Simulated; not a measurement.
# HgSe: response to strain

Start from HgSe in the zinc blende structure (space group F-43m, No. 216; a = 6.063 Å). Axes: x, y, z lie along the cube axes.

Strains are applied to the cell and any free atomic positions relax.

Calculations: Kohn–Sham DFT with the LDA functional, run with PAW and 420 eV plane waves, no spin-orbit coupling.

Candidates:
(a) tensor shear ε_xy = +1.14 %
(b) tensor shear ε_xy = +1.71 %
(c) tensor shear ε_xy = +2.00 %
(d) tensor shear ε_xy = +0.57 %

Notes on the quantities. energy relative to the base: free energy F.

**Question.** Order them by energy relative to the base, lowest first.

**Answer.** (d) tensor shear ε_xy = +0.57 % (+0.3 meV/atom), (a) tensor shear ε_xy = +1.14 % (+1.1 meV/atom), (b) tensor shear ε_xy = +1.71 % (+2.4 meV/atom), (c) tensor shear ε_xy = +2.00 % (+3.2 meV/atom)

Whether these cells are dynamically stable was not tested. All final runs are without spin polarisation.
